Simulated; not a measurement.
Here is the system:

```yaml
crystal:
  lattice:
    - [6.53205, 0.00000, 0.00000]
    - [0.00000, 4.77875, 0.00000]
    - [0.00000, 0.00000, 6.54720]
  atoms:
    - { symbol: Ba, position: [0.75000, 0.50000, 0.74454] }
    - { symbol: Br, position: [0.75000, 0.50000, 0.23969] }
    - { symbol: F, position: [0.75000, 0.00000, 0.71258] }
    - { symbol: Ba, position: [0.25000, 0.50000, 0.25546] }
    - { symbol: Br, position: [0.25000, 0.50000, 0.76031] }
    - { symbol: F, position: [0.25000, 0.00000, 0.28742] }
```

No spin polarisation.

Calculations: PBEsol-D3(BJ), PAW, 420 eV (scalar-relativistic without spin-orbit coupling). Settings: 5×7×5 k-points, 0.05 eV Fermi–Dirac smearing.

Estimate the band gap.

4.18 eV.

Predict the gap character (in this cell's own zone, which can be folded).

Direct at Γ.

Stability against distortions was not tested. The cell was made from BaBrF in the PbFCl type structure (space group P4/nmm, No. 129; a model cell) by this change: the layers are restacked (two layers a cell, second turned by 180° and shifted by [0, 1/2], start Pmma; a/√3 is a third of the long diagonal of a hexagonal layer's cell, and shifts in brackets are in units of the in-plane vectors) and relaxed. The relaxation did not keep the PbFCl-type layers: each F ends with two Ba neighbours instead of four, and the volume grows from 23.6 to 34.1 Å³ per atom. This is a hypothetical, much more open structure, higher in energy than the PbFCl type, and its gap is not that of ordinary BaBrF.
